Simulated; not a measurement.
Ta vacancy + Ta vacancy in bcc Ta (start: the Ta site; Ta 2.87 Å away; 54-site cell, 4×4×4 shifted sampling), charge 0. Level of theory: PBE, PAW (plane waves to 420 eV).

- total energy of the defect cell = -516471.1975 eV
- total energy of the perfect cell = -536341.4999 eV
- μ(Ta) in bcc Ta, atoms added −2 = -9932.2503 eV
- Δμ(Ta), host crystal and elements as references = 0.000 eV

Work out the formation energy.

E_f = E(defect) − E(perfect) − Σ n μ = 19870.302 − (19864.501) = 5.80 eV.
